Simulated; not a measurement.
N interstitial in NiAl (Pm-3m). Level of theory: PBE, PAW (plane waves to 420 eV).

Input file:

Input:
```yaml
crystal:
  lattice:
    - [8.67836832, 0.0, 0.0]
    - [0.0, 8.67836832, 0.0]
    - [0.0, 0.0, 8.67836832]
  atoms:
    - { symbol: Al, position: [0.1666666667, 0.1666666667, 0.1666666667] }
    - { symbol: Ni, position: [0.0, 0.0, 0.0] }
    - { symbol: Al, position: [0.1666666667, 0.1666666667, 0.5] }
    - { symbol: Ni, position: [0.0, 0.0, 0.3333333333] }
    - { symbol: Al, position: [0.1666666667, 0.1666666667, 0.8333333333] }
    - { symbol: Ni, position: [0.0, 0.0, 0.6666666667] }
    - { symbol: Al, position: [0.1666666667, 0.5, 0.1666666667] }
    - { symbol: Ni, position: [0.0, 0.3333333333, 0.0] }
    - { symbol: Al, position: [0.1666666667, 0.5, 0.5] }
    - { symbol: Ni, position: [0.0, 0.3333333333, 0.3333333333] }
    - { symbol: Al, position: [0.1666666667, 0.5, 0.8333333333] }
    - { symbol: Ni, position: [0.0, 0.3333333333, 0.6666666667] }
    - { symbol: Al, position: [0.1666666667, 0.8333333333, 0.1666666667] }
    - { symbol: Ni, position: [0.0, 0.6666666667, 0.0] }
    - { symbol: Al, position: [0.1666666667, 0.8333333333, 0.5] }
    - { symbol: Ni, position: [0.0, 0.6666666667, 0.3333333333] }
    - { symbol: Al, position: [0.1666666667, 0.8333333333, 0.8333333333] }
    - { symbol: Ni, position: [0.0, 0.6666666667, 0.6666666667] }
    - { symbol: Al, position: [0.5, 0.1666666667, 0.1666666667] }
    - { symbol: Ni, position: [0.3333333333, 0.0, 0.0] }
    - { symbol: Al, position: [0.5, 0.1666666667, 0.5] }
    - { symbol: Ni, position: [0.3333333333, 0.0, 0.3333333333] }
    - { symbol: Al, position: [0.5, 0.1666666667, 0.8333333333] }
    - { symbol: Ni, position: [0.3333333333, 0.0, 0.6666666667] }
    - { symbol: Al, position: [0.5, 0.5, 0.1666666667] }
    - { symbol: Ni, position: [0.3333333333, 0.3333333333, 0.0] }
    - { symbol: Al, position: [0.5, 0.5, 0.5] }
    - { symbol: Ni, position: [0.3333333333, 0.3333333333, 0.3333333333] }
    - { symbol: Al, position: [0.5, 0.5, 0.8333333333] }
    - { symbol: Ni, position: [0.3333333333, 0.3333333333, 0.6666666667] }
    - { symbol: Al, position: [0.5, 0.8333333333, 0.1666666667] }
    - { symbol: Ni, position: [0.3333333333, 0.6666666667, 0.0] }
    - { symbol: Al, position: [0.5, 0.8333333333, 0.5] }
    - { symbol: Ni, position: [0.3333333333, 0.6666666667, 0.3333333333] }
    - { symbol: Al, position: [0.5, 0.8333333333, 0.8333333333] }
    - { symbol: Ni, position: [0.3333333333, 0.6666666667, 0.6666666667] }
    - { symbol: Al, position: [0.8333333333, 0.1666666667, 0.1666666667] }
    - { symbol: Ni, position: [0.6666666667, 0.0, 0.0] }
    - { symbol: Al, position: [0.8333333333, 0.1666666667, 0.5] }
    - { symbol: Ni, position: [0.6666666667, 0.0, 0.3333333333] }
    - { symbol: Al, position: [0.8333333333, 0.1666666667, 0.8333333333] }
    - { symbol: Ni, position: [0.6666666667, 0.0, 0.6666666667] }
    - { symbol: Al, position: [0.8333333333, 0.5, 0.1666666667] }
    - { symbol: Ni, position: [0.6666666667, 0.3333333333, 0.0] }
    - { symbol: Al, position: [0.8333333333, 0.5, 0.5] }
    - { symbol: Ni, position: [0.6666666667, 0.3333333333, 0.3333333333] }
    - { symbol: Al, position: [0.8333333333, 0.5, 0.8333333333] }
    - { symbol: Ni, position: [0.6666666667, 0.3333333333, 0.6666666667] }
    - { symbol: Al, position: [0.8333333333, 0.8333333333, 0.1666666667] }
    - { symbol: Ni, position: [0.6666666667, 0.6666666667, 0.0] }
    - { symbol: Al, position: [0.8333333333, 0.8333333333, 0.5] }
    - { symbol: Ni, position: [0.6666666667, 0.6666666667, 0.3333333333] }
    - { symbol: Al, position: [0.8333333333, 0.8333333333, 0.8333333333] }
    - { symbol: Ni, position: [0.6666666667, 0.6666666667, 0.6666666667] }
    - { symbol: N, position: [0.0, 0.0848, 0.166667] }
  host:
    repeats: [3, 3, 3]
    atoms:
      - { symbol: Al, position: [0.5, 0.5, 0.5] }
      - { symbol: Ni, position: [0.0, 0.0, 0.0] }
basis:
  ecutwfc: 420
  ecutrho_ratio: 4
  xc_grid: 2
kpoints:
  mp_grid: { grid: [4, 4, 4], shift: [0.5, 0.5, 0.5] }
hamiltonian:
  xc: pbe
  dispersion: none
  pseudopotentials: { paw: { folder: ./paw }, kind: paw }
scf:
  n_extra_bands: 67
  occupations: { method: fermi_dirac, width: 0.05 }
relax:
  f_tol: 0.02
  max_steps: 90
checkpoint:
  write: qp0m0.run
  write_every: 1000
output:
  forces: true
```

Log, shortened and rounded:

```
WARN the atoms were moved onto the symmetric positions of the space group found under crystal.symmetry.tolerance 1.0e-5 (fractional …
Relaxation: its limit of steps is 90 (relax.max_steps)
WARN dft: RAYON_NUM_THREADS=4 ignored (pool sized by the plan → 4); use --threads N
Pseudopotentials: kind: paw
Pseudopotential: Al, paw, valence charge 3
Pseudopotential: Ni, paw, valence charge 18
Pseudopotential: N, paw, valence charge 5
Functional definition: PBE
Crystal: 55 atoms, lattice volume = 653.603 Å³
Basis set: ecut = 420 eV, 12893 PW (Γ), exchange–correlation on 120×120×120 points (8 copies of the dense FFT grid, shifted against one another)
Bands: 353, of which v1, the nominal top of the filled ones, is band 286 counted from 1 (285 counted from 0)
Symmetry: 4 space group operations
Space group: Pmm2 (ITA 25), of the structure as read, at distance tolerance 8.7e-5 Å
k-points: 8 of 64 (time reversal used)
Initial density: superposition of atomic densities (chi_scale 0.1, normalization cell, long waves kept (reshape's long-wave potential 0.28 eV rms))
Initial wavefunctions: pseudopotential atomic-orbital guess
Eigensolver: davidson
Functional: x = pbe(κ = 0.804, μ = 0.219515), c = pbe(β = 0.066725)
SCF iter   1: F=—  HF=-172616.671291 eV  |F-HF|=—  |Δ(HF+E_count)|=         —  Δρ=1.36e-1  dr2=1.58e2  ethr=3.10e-3  ⟨swp⟩=5.0  Hψ=9866  notcnv=0  defer=223
all-band conjugate gradients solve this SCF's bands
preconditioner: auto → Kerker (q_TF=auto, 2.668 Å⁻¹)
SCF iter   2: F=—  HF=-172605.451674 eV  |F-HF|=—  |Δ(HF+E_count)|=    1.12e1  Δρ=4.14e-2  dr2=3.29e1  ethr=3.10e-3  ⟨swp⟩=2.0  Hψ=4355  notcnv=0  defer=409
SCF iter   3: F=—  HF=-172600.786758 eV  |F-HF|=—  |Δ(HF+E_count)|=    4.66e0  Δρ=2.19e-2  dr2=9.88e0  ethr=3.10e-3  ⟨swp⟩=2.1  Hψ=3347  notcnv=0  defer=404
SCF iter   4: F=—  HF=-172599.418891 eV  |F-HF|=—  |Δ(HF+E_count)|=    1.37e0  Δρ=1.06e-2  dr2=7.76e-1  ethr=1.73e-3  ⟨swp⟩=2.9  Hψ=4010  notcnv=0  defer=404
SCF iter   5: F=—  HF=-172599.309457 eV  |F-HF|=—  |Δ(HF+E_count)|=   1.09e-1  Δρ=5.09e-3  dr2=1.17e-1  ethr=1.36e-4  ⟨swp⟩=2.4  Hψ=3610  notcnv=0  defer=397
SCF iter   6: F=—  HF=-172599.296190 eV  |F-HF|=—  |Δ(HF+E_count)|=   1.33e-2  Δρ=1.48e-3  dr2=2.09e-2  ethr=2.04e-5  ⟨swp⟩=2.0  Hψ=4854  notcnv=0  defer=397
SCF iter   7: F=—  HF=-172599.297241 eV  |F-HF|=—  |Δ(HF+E_count)|=   1.05e-3  Δρ=3.34e-4  dr2=2.02e-3  ethr=3.65e-6  ⟨swp⟩=1.4  Hψ=2432  notcnv=0  defer=397
SCF iter   8: F=—  HF=-172599.296634 eV  |F-HF|=—  |Δ(HF+E_count)|=   6.07e-4  Δρ=2.34e-4  dr2=5.27e-4  ethr=3.52e-7  ⟨swp⟩=2.0  Hψ=4795  notcnv=0  defer=397
SCF iter   9: F=—  HF=-172599.296567 eV  |F-HF|=—  |Δ(HF+E_count)|=   6.70e-5  Δρ=1.30e-4  dr2=1.07e-4  ethr=9.21e-8  ⟨swp⟩=1.2  Hψ=2429  notcnv=0  defer=397
SCF iter  10: F=—  HF=-172599.296554 eV  |F-HF|=—  |Δ(HF+E_count)|=   1.36e-5  Δρ=4.60e-5  dr2=1.18e-5  ethr=1.88e-8  ⟨swp⟩=2.0  Hψ=4717  notcnv=0  defer=397
SCF iter  11: F=-172599.296552 eV  HF=-172599.296552 eV  |F-HF|=4.24e-7  |Δ(HF+E_count)|=   1.24e-6  Δρ=8.82e-6  dr2=4.34e-7  ethr=1.75e-9  ⟨swp⟩=3.1  Hψ=7454  notcnv=0
SCF 1 converged in 11 iterations: F = -172599.296552 eV  dr2 = 4.34e-7
relax step   1: F+E_penalty+E_count = -172599.29655207 eV  Δ(F+E_penalty+E_count) = +0.000e0 eV  max|allowed force component| = 7.639e0 eV/Å  Δτ_max = 0.0000 Å  (11 SCF iters, dr2 threshold 1.00e-5 eV, accepted)
relax step   2: F+E_penalty+E_count = -172601.29732297 eV  Δ(F+E_penalty+E_count) = -2.001e0 eV  max|allowed force component| = 4.251e0 eV/Å  Δτ_max = 0.0796 Å  (6 SCF iters, dr2 threshold 1.00e-4 eV, accepted)
relax step   3: F+E_penalty+E_count = -172602.60660197 eV  Δ(F+E_penalty+E_count) = -1.309e0 eV  max|allowed force component| = 1.147e0 eV/Å  Δτ_max = 0.1335 Å  (6 SCF iters, dr2 threshold 1.00e-4 eV, accepted)
relax step   4: F+E_penalty+E_count = -172602.74047604 eV  Δ(F+E_penalty+E_count) = -1.339e-1 eV  max|allowed force component| = 3.754e-1 eV/Å  Δτ_max = 0.1048 Å  (6 SCF iters, dr2 threshold 9.56e-5 eV, accepted)
relax step   5: F+E_penalty+E_count = -172602.85453481 eV  Δ(F+E_penalty+E_count) = -1.141e-1 eV  max|allowed force component| = 5.271e-1 eV/Å  Δτ_max = 0.2000 Å  (7 SCF iters, dr2 threshold 1.03e-5 eV, accepted)
relax step   6: F+E_penalty+E_count = -172603.01404760 eV  Δ(F+E_penalty+E_count) = -1.595e-1 eV  max|allowed force component| = 5.719e-1 eV/Å  Δτ_max = 0.2000 Å  (7 SCF iters, dr2 threshold 2.98e-5 eV, accepted)
relax step   7: F+E_penalty+E_count = -172603.09140017 eV  Δ(F+E_penalty+E_count) = -7.735e-2 eV  max|allowed force component| = 7.049e-2 eV/Å  Δτ_max = 0.2000 Å  (6 SCF iters, dr2 threshold 1.00e-4 eV, accepted)
relax step   8: F+E_penalty+E_count = -172603.09673390 eV  Δ(F+E_penalty+E_count) = -5.334e-3 eV  max|allowed force component| = 4.600e-2 eV/Å  Δτ_max = 0.0547 Å  (9 SCF iters, accepted)
relax step   9: F+E_penalty+E_count = -172603.09705992 eV  Δ(F+E_penalty+E_count) = -3.260e-4 eV  max|allowed force component| = 2.351e-3 eV/Å  Δτ_max = 0.0112 Å  (7 SCF iters, accepted)
the relaxation is at rest under the 4 symmetry operations that the run kept from its start: a minimum is not shown …
SCF converged after 7 iterations
Free energy (F): -172603.097060 eV
Harris-Foulkes:  -172603.097060 eV  (|F-HF|=4.82e-8)
Internal energy: -172602.942231 eV  (E = F + TS)
E sigma→0 (E₀):  -172603.019646 eV
Entropy (-TS):   -0.154828 eV (-2.815 meV/atom)
Fermi energy:    13.820633 eV
--- Per-component energies (eV) ---
  E_band       = -9152.209299
  E_kinetic    = 10066.482085
  E_local      = -101671.586174  (includes V_loc(G=0)·N_el)
  E_nonlocal   = -2887.557019
  E_hartree    = 53291.063891
  E_xc         = -4174.648212
  E_vxc        = -4861.900410  (∫ρ·V_xc dr)
  E_paw        = -57583.722938  (= ΣΔE_a)
  E_vpaw       = -16379.720021  (= ΣTr[D̂ρ^β])
  E_aug_tail   = 0.026083  (compensation charges beyond the density's cutoff)
  E_ewald      = -69642.999948
  E_smearing   = -0.154828  (= −TS)
  E_closure    = 0.000000  (closes the sum)
  Σ components = -172603.097060   (vs F -172603.097060, Δ=0.00e0)
  [band-id]    e_kinetic+e_local+e_nonlocal+2·e_hartree+e_vxc+e_vpaw+e_augmentation_tail = -9152.127674   (vs E_band -9152.209299, Δ=8.16e-2)
--- Forces (eV/Å), atoms counted from 1 ---
  atom   1  Al    -0.00008538    -0.00023510     0.00000000
  atom   2  Ni     0.00000000     0.00195418    -0.00235146
  atom   3  Al     0.00040480     0.00028675     0.00021671
  atom   4  Ni     0.00000000     0.00195418     0.00235146
  atom   5  Al     0.00040480     0.00028675    -0.00021671
  atom   6  Ni     0.00000000     0.00044135     0.00000000
  atom   7  Al    -0.00034937    -0.00020397     0.00000000
  atom   8  Ni     0.00000000     0.00072998    -0.00054664
  atom   9  Al    -0.00024467    -0.00005748    -0.00045633
  atom  10  Ni     0.00000000     0.00072998     0.00054664
  atom  11  Al    -0.00024467    -0.00005748     0.00045633
  atom  12  Ni     0.00000000     0.00035841     0.00000000
  atom  13  Al    -0.00070167    -0.00012249     0.00000000
  atom  14  Ni     0.00000000     0.00036132    -0.00020031
  atom  15  Al     0.00015251    -0.00036489    -0.00080304
  atom  16  Ni     0.00000000     0.00036132     0.00020031
  atom  17  Al     0.00015251    -0.00036489     0.00080304
  atom  18  Ni     0.00000000     0.00045763     0.00000000
  atom  19  Al     0.00000000    -0.00049834     0.00000000
  atom  20  Ni     0.00037873    -0.00038396    -0.00059753
  atom  21  Al     0.00000000    -0.00001956    -0.00053171
  atom  22  Ni     0.00037873    -0.00038396     0.00059753
  atom  23  Al     0.00000000    -0.00001956     0.00053171
  atom  24  Ni    -0.00031475    -0.00023849     0.00000000
  atom  25  Al     0.00000000     0.00057411     0.00000000
  atom  26  Ni     0.00017453    -0.00028013    -0.00007080
  atom  27  Al     0.00000000    -0.00021568     0.00020148
  atom  28  Ni     0.00017453    -0.00028013     0.00007080
  atom  29  Al     0.00000000    -0.00021568    -0.00020148
  atom  30  Ni     0.00031300    -0.00009710     0.00000000
  atom  31  Al     0.00000000     0.00019398     0.00000000
  atom  32  Ni    -0.00052685    -0.00022780     0.00032091
  atom  33  Al     0.00000000     0.00014594    -0.00017751
  atom  34  Ni    -0.00052685    -0.00022780    -0.00032091
  atom  35  Al     0.00000000     0.00014594     0.00017751
  atom  36  Ni    -0.00015829    -0.00004996     0.00000000
  atom  37  Al     0.00008538    -0.00023510     0.00000000
  atom  38  Ni    -0.00037873    -0.00038396    -0.00059753
  atom  39  Al    -0.00040480     0.00028675     0.00021671
  atom  40  Ni    -0.00037873    -0.00038396     0.00059753
  atom  41  Al    -0.00040480     0.00028675    -0.00021671
  atom  42  Ni     0.00031475    -0.00023849     0.00000000
  atom  43  Al     0.00034937    -0.00020397     0.00000000
  atom  44  Ni    -0.00017453    -0.00028013    -0.00007080
  atom  45  Al     0.00024467    -0.00005748    -0.00045633
  atom  46  Ni    -0.00017453    -0.00028013     0.00007080
  atom  47  Al     0.00024467    -0.00005748     0.00045633
  atom  48  Ni    -0.00031300    -0.00009710     0.00000000
  atom  49  Al     0.00070167    -0.00012249     0.00000000
  atom  50  Ni     0.00052685    -0.00022780     0.00032091
  atom  51  Al    -0.00015251    -0.00036489    -0.00080304
  atom  52  Ni     0.00052685    -0.00022780    -0.00032091
  atom  53  Al    -0.00015251    -0.00036489     0.00080304
  atom  54  Ni     0.00015829    -0.00004996     0.00000000
  atom  55  N      0.00000000    -0.00148185     0.00000000
  max |Σ_I F_I| component: 4.66e-5 eV/Å
--- Band table ---
  band table: none
--- Relaxed structure (9 steps of the walk, 9 accepted, 0 SCFs on fresh bases) ---
  F+E_penalty+E_count = -172603.09705992 eV   max|allowed force component| = 2.351e-3 eV/Å
  atoms:
    - { symbol: Al, position: [0.162251, 0.163858, 0.166667] }
    - { symbol: Ni, position: [1.8081e-19, 0.001169, -0.049417] }
    - { symbol: Al, position: [0.172022, 0.173621, 0.505021] }
    - { symbol: Ni, position: [1.8081e-19, 0.001169, 0.382750] }
    - { symbol: Al, position: [0.172022, 0.173621, 0.828313] }
    - { symbol: Ni, position: [1.8081e-19, 0.001376, 0.666667] }
    - { symbol: Al, position: [0.165316, 0.501619, 0.166667] }
    - { symbol: Ni, position: [1.8081e-19, 0.339008, -0.001149] }
    - { symbol: Al, position: [0.168528, 0.501558, 0.499320] }
    - { symbol: Ni, position: [1.8081e-19, 0.339008, 0.334483] }
    - { symbol: Al, position: [0.168528, 0.501558, 0.834013] }
    - { symbol: Ni, position: [1.8081e-19, 0.340360, 0.666667] }
    - { symbol: Al, position: [0.162240, 0.839370, 0.166667] }
    - { symbol: Ni, position: [1.8081e-19, 0.664280, -0.001160] }
    - { symbol: Al, position: [0.172240, 0.829363, 0.505097] }
    - { symbol: Ni, position: [1.8081e-19, 0.664280, 0.334493] }
    - { symbol: Al, position: [0.172240, 0.829363, 0.828236] }
    - { symbol: Ni, position: [1.8081e-19, 0.662759, 0.666667] }
    - { symbol: Al, position: [0.500000, 0.166897, 0.166667] }
    - { symbol: Ni, position: [0.337360, 0.001574, -0.001149] }
    - { symbol: Al, position: [0.500000, 0.170096, 0.499303] }
    - { symbol: Ni, position: [0.337360, 0.001574, 0.334483] }
    - { symbol: Al, position: [0.500000, 0.170096, 0.834030] }
    - { symbol: Ni, position: [0.338807, 0.001630, 0.666667] }
    - { symbol: Al, position: [0.500000, 0.501485, 0.166667] }
    - { symbol: Ni, position: [0.331210, 0.332811, 0.003035] }
    - { symbol: Al, position: [0.500000, 0.501487, 0.494910] }
    - { symbol: Ni, position: [0.331210, 0.332811, 0.330298] }
    - { symbol: Al, position: [0.500000, 0.501487, 0.838423] }
    - { symbol: Ni, position: [0.337290, 0.338839, 0.666667] }
    - { symbol: Al, position: [0.500000, 0.836267, 0.166667] }
    - { symbol: Ni, position: [0.331340, 0.670268, 0.003058] }
    - { symbol: Al, position: [0.500000, 0.833047, 0.499332] }
    - { symbol: Ni, position: [0.331340, 0.670268, 0.330275] }
    - { symbol: Al, position: [0.500000, 0.833047, 0.834002] }
    - { symbol: Ni, position: [0.337423, 0.664126, 0.666667] }
    - { symbol: Al, position: [0.837749, 0.163858, 0.166667] }
    - { symbol: Ni, position: [0.662640, 0.001574, -0.001149] }
    - { symbol: Al, position: [0.827978, 0.173621, 0.505021] }
    - { symbol: Ni, position: [0.662640, 0.001574, 0.334483] }
    - { symbol: Al, position: [0.827978, 0.173621, 0.828313] }
    - { symbol: Ni, position: [0.661193, 0.001630, 0.666667] }
    - { symbol: Al, position: [0.834684, 0.501619, 0.166667] }
    - { symbol: Ni, position: [0.668790, 0.332811, 0.003035] }
    - { symbol: Al, position: [0.831472, 0.501558, 0.499320] }
    - { symbol: Ni, position: [0.668790, 0.332811, 0.330298] }
    - { symbol: Al, position: [0.831472, 0.501558, 0.834013] }
    - { symbol: Ni, position: [0.662710, 0.338839, 0.666667] }
    - { symbol: Al, position: [0.837760, 0.839370, 0.166667] }
    - { symbol: Ni, position: [0.668660, 0.670268, 0.003058] }
    - { symbol: Al, position: [0.827760, 0.829363, 0.505097] }
    - { symbol: Ni, position: [0.668660, 0.670268, 0.330275] }
    - { symbol: Al, position: [0.827760, 0.829363, 0.828236] }
    - { symbol: Ni, position: [0.662577, 0.664126, 0.666667] }
    - { symbol: N, position: [1.8081e-19, 0.001818, 0.166667] }
```
